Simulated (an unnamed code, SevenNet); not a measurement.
# SnF4 (I4/mmm, No. 139): properties by level of theory

```
level (code)           equilibrium lattice constant a (Å)  c axis length (Å)
---------------------  ----------------------------------  -----------------
SevenNet-l3i5                                       4.157              8.592
PBE (unnamed code)                                            ?              8.810
PBEsol (unnamed code)                                         ?                  ?
r²SCAN+rVV10 (unnamed code)                               4.062              7.671
```

Q: Complete the blanks.

A: 
- PBE (unnamed code), equilibrium lattice constant a (Å): 4.161
- PBEsol (unnamed code), equilibrium lattice constant a (Å): 4.105
- PBEsol (unnamed code), c axis length (Å): 8.180

The unnamed code's density-functional and Hartree–Fock values are scalar-relativistic unless marked +SOC, with PAW data made under PBE.

Computed values are for the static lattice.
